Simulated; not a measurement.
Starting geometry of a relaxation of a model of amorphous In12Ga6Zn6O33, as a machine-learned potential (CHGNet) and a short ab initio anneal left it, thermal displacements included (the thermostat lags, so the frame can be far hotter than the set 300 K). It is a model cell: composition and starting density were chosen by hand, and all elements were melted together.

```
CELL_PARAMETERS angstrom
      9.40216     0.00000     0.00000
      0.00000     9.40216     0.00000
      0.00000     0.00000     9.40216
ATOMIC_POSITIONS crystal
  In 0.99864 0.78691 0.79218
  In 0.64479 0.62529 0.94862
  In 0.40610 0.91733 0.93871
  In 0.78221 0.61846 0.59902
  In 0.40334 0.42936 0.14813
  In 0.90854 0.93769 0.39665
  In 0.48783 0.43538 0.47322
  In 0.29465 0.99187 0.29857
  In 0.00045 0.36670 0.20204
  In 0.48371 0.06903 0.57898
  In 0.16318 0.19681 0.93617
  In 0.06160 0.71866 0.17798
  Ga 0.10826 0.09107 0.62750
  Ga 0.75485 0.29484 0.97346
  Ga 0.86495 0.03183 0.07163
  Ga 0.83810 0.23327 0.54307
  Ga 0.22731 0.59711 0.91315
  Ga 0.56156 0.38832 0.75386
  Zn 0.15391 0.67090 0.48505
  Zn 0.75537 0.98338 0.75579
  Zn 0.58027 0.77332 0.28866
  Zn 0.13676 0.44102 0.64964
  Zn 0.57219 0.13447 0.23125
  Zn 0.76248 0.50727 0.29786
  O  0.76501 0.75526 0.42009
  O  0.52713 0.43056 0.95527
  O  0.23311 0.06754 0.77697
  O  0.16609 0.42865 0.83982
  O  0.26424 0.05332 0.49710
  O  0.47920 0.27909 0.62795
  O  0.02672 0.25917 0.61288
  O  0.58273 0.82586 0.08641
  O  0.98524 0.54162 0.31698
  O  0.55722 0.56083 0.68658
  O  0.00169 0.61605 0.62697
  O  0.53760 0.57387 0.31556
  O  0.27168 0.49293 0.50748
  O  0.02188 0.67401 0.98460
  O  0.31213 0.04949 0.09385
  O  0.94558 0.21495 0.01895
  O  0.52710 0.94496 0.75786
  O  0.50638 0.97156 0.35203
  O  0.91095 0.97529 0.89191
  O  0.99970 0.93183 0.59416
  O  0.77923 0.70126 0.80026
  O  0.22443 0.76428 0.81532
  O  0.74121 0.39465 0.47735
  O  0.67459 0.12976 0.04296
  O  0.44641 0.26792 0.30240
  O  0.74456 0.29575 0.79487
  O  0.71986 0.07245 0.56278
  O  0.92375 0.89404 0.19589
  O  0.30550 0.61504 0.10195
  O  0.15424 0.81953 0.35009
  O  0.79529 0.46324 0.09425
  O  0.19363 0.32725 0.11221
  O  0.91729 0.17504 0.35013
```

Method: PBE, scalar-relativistic without spin-orbit coupling (plane waves to 420 eV, PAW). Sampling: the zone centre alone; Fermi-Dirac width 0.02 eV; no spin polarisation. The cell may change its shape at fixed volume.

Neighbours within In-In 3.12 Å, In-Ga 2.90 Å, In-Zn 2.90 Å, In-O 2.84 Å, Ga-Ga 2.68 Å, Ga-Zn 2.68 Å, Ga-O 2.14 Å, Zn-Zn 2.68 Å, Zn-O 2.42 Å, O-O 1.58 Å count as bonded. Two cations that share two anions don't count as bonded, nor two that share one unless they lie closer than In-In 3.04 Å, In-Ga 2.82 Å, In-Zn 2.82 Å, Ga-Ga 2.61 Å, Ga-Zn 2.61 Å, Zn-Zn 2.61 Å.

Q: What does the relaxation do?

A: The energy falls by 165 meV/atom in 34 steps, and the largest force component goes from 4.08 to 0.030 eV/Å. The calculation finished and met its thresholds. Stress components of up to 0.7 GPa stay. Mean coordination at one set of cut-offs (metal atoms count anions alone where O, N, F or Cl are present): In 5.17 to 5.42, Ga 3.83 to 4.00, Zn 3.50 to 3.67, O 3.21 to 3.36.

Q: Which 12 atoms move most, and how (Å, apart from the cell's own change and a common shift)?

A: 
| atom | dx | dy | dz |
|---|---|---|---|
| In9 | 2.02 | 0.31 | 0.71 |
| O39 | -0.79 | -1.23 | -0.22 |
| In5 | 0.89 | 1.17 | -0.08 |
| O50 | 0.03 | 1.33 | 0.58 |
| O56 | 0.38 | -1.16 | 0.55 |
| In2 | 1.05 | 0.43 | 0.08 |
| O32 | -0.35 | -0.78 | -0.70 |
| O36 | -0.48 | 0.70 | 0.15 |
| O49 | 0.18 | 0.83 | -0.17 |
| In3 | -0.34 | -0.52 | -0.44 |
| O26 | -0.71 | 0.14 | -0.13 |
| Ga17 | 0.23 | -0.69 | 0.06 |
